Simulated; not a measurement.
CaF₂ (model structure, within 0.1 Å of Fm-3m, No. 225, 12 atoms in the cell): band gap on the k points sampled by level of theory

No measured value is used here. The gap lies at Γ of the 12-atom cubic cell, onto which the X points of the primitive cell fold; in the primitive cell of fluorite it is the indirect gap from X to Γ.

```
level (code)     value (eV)
---------------  ----------
LDA           7.06
PBEsol           ?
r²SCAN        8.09
HSE06         9.51
```

Some entries are withheld; supply them.


- PBEsol, value (eV): 7.25

Computed values are for a static lattice.  Values are at the PBEsol cell. Cutoffs and k meshes differ between the levels. The program's density-functional and Hartree–Fock values are scalar-relativistic unless marked +SOC, with PAW data made under PBE.

A model structure was made by putting elements into a prototype or built by hand; here it ended with the formula and space group of a phase in our tables.
